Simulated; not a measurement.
**KI, pressure series**

The parent structure is KI in the rock salt structure (space group Fm-3m, No. 225; a = 7.1813 Å).

Cell and atoms are relaxed at each pressure.

Level of theory: plane-wave PAW DFT at the PBE level (unnamed code 420 eV), spin-orbit coupling left out.

Notes on the quantities. hole mass: degenerate bands, along [100].

```tsv
change	hole mass	shortest interatomic distance	smallest direct gap	gap character	band gap
base	0.51, 2.8, 2.8 mₑ (at Γ)	3.591 Å	3.86 eV	direct at Γ	3.86 eV
pressure −1 GPa	–	(withheld)	–	direct at Γ	(withheld)
pressure 3 GPa	0.39, 2.2, 2.2 mₑ (at Γ)	3.379 Å	–	direct at Γ	4.31 eV
pressure 7 GPa	0.32, 1.9, 1.9 mₑ (at Γ)	3.236 Å	4.71 eV	indirect, Γ → X	4.33 eV
pressure 15 GPa	0.26, 1.5, 1.5 mₑ (at Γ)	3.076 Å	4.41 eV	indirect, Γ → X	3.78 eV
pressure 30 GPa	0.20, 1.2, 1.2 mₑ (at Γ)	2.911 Å	3.71 eV	indirect, Γ → X	2.99 eV
pressure 50 GPa	0.17, 0.97, 0.97 mₑ (at Γ)	2.781 Å	2.93 eV	indirect, Γ → X	2.14 eV
pressure 75 GPa	0.14, 0.77, 0.77 mₑ (at Γ)	2.673 Å	2.07 eV	indirect, Γ → X	1.27 eV
pressure 100 GPa	0.12, 0.62, 0.62 mₑ (at Γ)	2.594 Å	1.31 eV	indirect, Γ → X	0.51 eV
```

Q: Complete the table.

A: 
- pressure −1 GPa, shortest interatomic distance: 3.749 Å
- pressure −1 GPa, band gap: 3.59 eV

Spin-orbit coupling, missing from the scalar runs, can matter with I. Load acts through the strain it causes; cell and atoms are relaxed under it. Effective masses come from finite differences of ±0.01 Å⁻¹. Whether these cells are dynamically stable was not tested. Competing high-pressure phases were not computed.
